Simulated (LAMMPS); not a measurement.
Size series of Si (diamond structure), shape wire, axis or normal [110], heated in steps at 2.5e+12 K/s, fast enough to overshoot. The wires are periodic along their axis, and atoms are counted per repeat cell of about 31 Å.

All values are model results, not measurements: classical MD, pair style tersoff, file SiC_1994.tersoff; code LAMMPS.

```csv
atoms,melting temperature
136,-
472,about 2560 K (steps of 51 K)
1048,about 2660 K (steps of 51 K)
```

Caution (row 136): the potential energy dips on heating as the wire rearranges, so no melting point is read from it.
